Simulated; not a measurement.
A structure of SnS2 on SnS2 (SnS2 octahedral (1T); facing atoms over hollows or bridges) off equilibrium:

```
CELL_PARAMETERS angstrom
      3.66429     0.00000     0.00000
     -1.83214     3.17337     0.00000
      0.00000     0.00000    27.22000
ATOMIC_POSITIONS crystal
  S  0.66667 0.33333 0.33064
  Sn 0.00000 0.00000 0.38501
  S  0.33333 0.66667 0.43938
  S  0.16667 0.33333 0.56062
  Sn 0.50000 0.00000 0.61499
  S  0.83333 0.66667 0.66936
```

These are PBE+D3(BJ) (plane waves to 420 eV, PAW) values and carry that method's errors. No spin–orbit coupling. Its k-point mesh 9×9×1, Fermi–Dirac width 0.01 eV. A dipole correction is on.

Question: What forces act on the atoms (eV/Å, in the order given)?

Answer: 
```tsv
atom	Fx	Fy	Fz
S1	0.000	0.008	-0.042
Sn2	0.000	-0.010	0.009
S3	0.000	0.062	0.006
S4	0.000	-0.062	-0.005
Sn5	0.000	0.010	-0.011
S6	0.000	-0.008	0.042
```
